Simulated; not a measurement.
Start from ZrS$_{2}$ in the CdI2 type structure (space group P-3m1, No. 164; a = 3.5781 Å, c = 5.5398 Å, as relaxed with PBEsol-D3(BJ); layered, stacked along the Cartesian z axis). Axes: x lies along a and z along c of the hexagonal cell.

Modification: compressive biaxial strain of 0.84 % in the plane normal to [001], as in epitaxy on a mismatched substrate; the out-of-plane cell vector and the atoms relax.

Levels (PAW): PBEsol-D3(BJ) (420 eV, without spin-orbit coupling); r2SCAN (500 eV, no spin-orbit coupling); HSE06 (420 eV, no spin-orbit coupling).

One geometry, relaxed with PBEsol-D3(BJ), under each level:

| level | band gap | lowest conduction level above the VBM at special points | hole mass |
|---|---|---|---|
| PBEsol-D3(BJ) | 0.22 eV | L 0.22 eV; M 0.49 eV; A 1.19 eV; Γ 1.27 eV | 0.16 mₑ out of plane, 2.3 mₑ in plane (at Γ) |
| r2SCAN | 0.59 eV | L 0.59 eV; M 0.84 eV; A 1.54 eV; Γ 1.62 eV | 0.18 mₑ out of plane, 2.4 mₑ in plane (at Γ) |
| HSE06 | 1.01 eV | L 1.01 eV; M 1.25 eV; A 2.07 eV; Γ 2.15 eV | – |

Single points use the geometry relaxed with PBEsol-D3(BJ). HSE06 was sampled on its mesh, a few special points and the semilocal edge points, so its gap is an upper bound. Effective masses come from finite differences of ±0.01 Å⁻¹. No phonon test of stability was made. The gap of ZrS2 depends strongly on the level of theory: on this one geometry it runs from 0.22 eV (PBEsol-D3(BJ)) to 1.01 eV (HSE06).
